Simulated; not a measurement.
**What x(Sn) = 0.333, 9 atoms, R3 does to TiTe2**

The parent structure is TiTe$_{2}$ in the CdI2 type structure (space group P-3m1, No. 164; a = 3.784 Å, c = 6.602 Å; layered, stacked along the Cartesian z axis).

The other end (x = 1) is TiSn2 (space group P-3m1, No. 164; a hypothetical phase, not in the database extracts checked; no longer layered once relaxed, with Sn–Sn contacts across the former gap as short as those in the plane, 3.24 Å): 21.49 Å³/atom, gap zero; this end may not be an ambient phase.

Perturbation: a fraction x = 0.333 of the Te sites is given to Sn, ordered in a cell of 9 atoms (starting symmetry R3) and fully relaxed.

Level of theory: r2SCAN+rVV10, PAW, 500 eV (scalar-relativistic without spin-orbit coupling). Γ-centred 9×9×9 mesh, Fermi–Dirac width 0.05 eV, for the changed cell.

- Volume per atom = 24.80 Å³ (base 27.29 Å³)
- Shortest interatomic distance = 269.4 pm (base 276.5 pm)
- Band gap = zero (base zero)
- Deviation of the volume from the linear (Vegard-type) interpolation = -2.2 %

These are small ordered cells, not random alloys; other orderings at the same x differ. With Te present, leaving out spin-orbit coupling can change the band edges. No phonon test of stability was made. The final runs are not spin-polarised. TiSn2 changed shape or symmetry markedly on relaxing and may have left the parent's structure type. Ti3Sn2Te4 and TiSn2 have a high density of states at the Fermi level and may be magnetic at this level.
